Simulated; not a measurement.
Data:

```
CELL_PARAMETERS angstrom
      5.07792     0.00000     0.00000
      0.00000     5.07792     0.00000
      0.00000     0.00000    22.18126
ATOMIC_POSITIONS crystal
  I  0.25000 0.75000 0.33674
  K  0.75000 0.25000 0.34120
  I  0.75000 0.25000 0.50000
  K  0.25000 0.75000 0.50000
  I  0.25000 0.75000 0.66326
  K  0.75000 0.25000 0.65880
```

No spin polarisation.

Method: PBE/PAW, spin-orbit coupling left out. Γ-centred 7×7×1 mesh, Fermi–Dirac width 0.05 eV. The cell is a slab with vacuum along z.

Problem. What gap character does the calculation give?

Solution. Direct at Γ.

Problem. What band gap does the calculation give?

Solution. 3.92 eV.

Problem. Predict the valence-band top at Γ (three highest levels, from the VBM).

Solution. 0.00, 0.00, -0.06 eV.

With I present, leaving out spin-orbit coupling can change the band edges. Whether these cells are dynamically stable was not tested. The cell was made from KI in the rock salt structure (space group Fm-3m, No. 225) by this change: a free-standing slab of 3 layers (6 atoms, 2 a layer) is cut normal to the z axis, with 15 Å of vacuum and the in-plane cell held at bulk.
